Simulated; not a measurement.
**Input and output of a self-consistent single point for CsCl (I4mm, 2 atoms in the cell) (unnamed code)**

Method of the run: LDA (PW92), default PAW files made with PBE (plane waves; the unnamed code).

Input as run:

Unnamed-code input:
```yaml
crystal:
  lattice:
    - [0.000000, 3.496030, 3.496030]
    - [3.496030, 0.000000, 3.496030]
    - [3.496030, 3.496030, 0.000000]
  atoms:
    - { symbol: Cs, position: [0.007151, 0.007151, -0.007151] }
    - { symbol: Cl, position: [0.500000, 0.500000, 0.500000] }
basis:
  ecutwfc: 420.0
kpoints:
  mp_grid: { grid: [6, 6, 6] }
hamiltonian:
  xc: lda
  pseudopotentials: { kind: paw }
scf:
  occupations: { method: fixed }
output:
  forces: true
  eigenvalues: true
  stress: true
```

Log, with long lists cut:

```
WARN dft: RAYON_NUM_THREADS=1 ignored (pool sized by the plan → 1); use --threads N
Pseudopotentials: kind: paw
Pseudopotential: Cs, paw, valence charge 9
Pseudopotential: Cl, paw, valence charge 7
Crystal: 2 atoms, lattice volume = 85.459 Å³
Basis set: ecut = 420 eV, 1687 PW (Γ)
Bands: 12, of which v1, the nominal top of the filled ones, is band 8 counted from 1 (7 counted from 0)
Symmetry: 8 space group operations
Space group: I4mm (ITA 107), of the structure as read, at distance tolerance 4.4e-5 Å
k-points: 30 of 216 (time reversal used)
PAW frozen core: Cs, regenerated for the run's functional, and the local potential with it
PAW frozen core: Cl, regenerated for the run's functional, and the local potential with it
Initial density: superposition of atomic densities (neutral atoms: chi_scale 0, normalization atom), corrected by the library's trained network
Initial wavefunctions: pseudopotential atomic-orbital guess
Eigensolver: davidson
Functional: x = slater, c = lda
SCF iter   1: F=—  HF=-6552.878336 eV  |F-HF|=—  |Δ(HF+E_count)|=         —  Δρ=4.62e-3  dr2=2.33e-2  ethr=1.77e-3  ⟨swp⟩=5.2  Hψ=1971  notcnv=0  defer=55
all-band conjugate gradients solve this SCF's bands
preconditioner: auto → none
SCF iter   2: F=—  HF=-6552.871270 eV  |F-HF|=—  |Δ(HF+E_count)|=   7.07e-3  Δρ=2.21e-3  dr2=2.40e-3  ethr=1.45e-4  ⟨swp⟩=2.0  Hψ=752  notcnv=0  defer=58
SCF iter   3: F=—  HF=-6552.870639 eV  |F-HF|=—  |Δ(HF+E_count)|=   6.30e-4  Δρ=8.89e-4  dr2=4.49e-4  ethr=1.50e-5  ⟨swp⟩=2.0  Hψ=568  notcnv=0  defer=60
SCF iter   4: F=—  HF=-6552.870526 eV  |F-HF|=—  |Δ(HF+E_count)|=   1.13e-4  Δρ=4.67e-5  dr2=8.17e-7  ethr=2.81e-6  ⟨swp⟩=1.6  Hψ=453  notcnv=0  defer=32
SCF iter   5: F=—  HF=-6552.870526 eV  |F-HF|=—  |Δ(HF+E_count)|=   2.67e-7  Δρ=1.20e-5  dr2=5.99e-8  ethr=5.11e-9  ⟨swp⟩=2.5  Hψ=564  notcnv=0  defer=6
SCF iter   6: F=-6552.870526 eV  HF=-6552.870526 eV  |F-HF|=3.02e-9  |Δ(HF+E_count)|=   9.80e-9  Δρ=1.62e-6  dr2=3.77e-9  ethr=3.74e-10  ⟨swp⟩=5.2  Hψ=1940  notcnv=0
SCF 1 converged in 6 iterations: F = -6552.870526 eV  dr2 = 3.77e-9
SCF converged after 6 iterations
Free energy (F): -6552.870526 eV
Harris-Foulkes:  -6552.870526 eV  (|F-HF|=3.02e-9)
Internal energy: -6552.870526 eV  (E = F + TS)
E sigma→0 (E₀):  -6552.870526 eV
Fermi energy:    0.906679 eV
--- Per-component energies (eV) ---
  E_band       = -82.867113
  E_kinetic    = 303.581193
  E_local      = -535.468947  (includes V_loc(G=0)·N_el)
  E_nonlocal   = 62.711998
  E_hartree    = 178.074965
  E_xc         = -279.036439
  E_vxc        = -248.485385  (∫ρ·V_xc dr)
  E_paw        = -5528.121160  (= ΣΔE_a)
  E_vpaw       = -21.356856  (= ΣTr[D̂ρ^β])
  E_aug_tail   = 0.000098  (compensation charges beyond the density's cutoff)
  E_ewald      = -755.073282
  E_core_change = 0.461048  (= ΣΔE_core)
  E_smearing   = -0.000000  (= −TS)
  E_closure    = 0.000000  (closes the sum)
  Σ components = -6552.870526   (vs F -6552.870526, Δ=0.00e0)
--- Forces (eV/Å), atoms counted from 1 ---
  atom   1  Cs    -0.00000000     0.00000000    -0.03581284
  atom   2  Cl     0.00000000     0.00000000     0.03583604
  max |Σ_I F_I| component: 2.32e-5 eV/Å
--- Stress (GPa, compression-positive) ---
       -1.612360       0.000000       0.000000
        0.000000      -1.612360       0.000000
        0.000000       0.000000      -1.578756
  P = ⅓ Tr σ = -1.6012 GPa (-16.012 kbar)
  The stress holds the Pulay correction. Without it, at fixed plane waves, as pw.x and ABINIT print it: P = -1.6021 GPa
--- Band table (eV; the first three rows and the last of 30) ---
  k-point 0: bands = ["-18.0400", "-10.9113", "-4.6854", "-4.6846", "-4.6846", "0.8808", "0.8808", "0.8817", "5.4104", "7.7144", "7.7158", "7.7158"]
  k-point 1: bands = ["-18.0311", "-10.9269", "-4.7170", "-4.6884", "-4.6882", "0.6761", "0.7844", "0.7855", "6.0023", "7.5634", "8.0186", "8.0188"]
  k-point 2: bands = ["-18.0131", "-10.9583", "-4.7799", "-4.6956", "-4.6950", "0.3423", "0.6036", "0.6047", "7.2116", "7.6924", "8.8300", "8.8302"]
  k-point 29: bands = ["-17.9954", "-10.9153", "-5.1383", "-4.8648", "-4.8648", "0.8973", "0.9060", "0.9060", "6.1089", "7.9929", "9.6248", "9.7368"]
```

The run converged in 6 iterations.

The starting cell comes from a database of computed structures (which also holds hypothetical and non-ambient phases and stackings), without a prior relaxation at this level. Its lattice was rescaled by up to half a per cent. One atom was moved a little off its site on purpose. The unnamed code's pressure includes its estimate of the finite-basis (Pulay) stress.
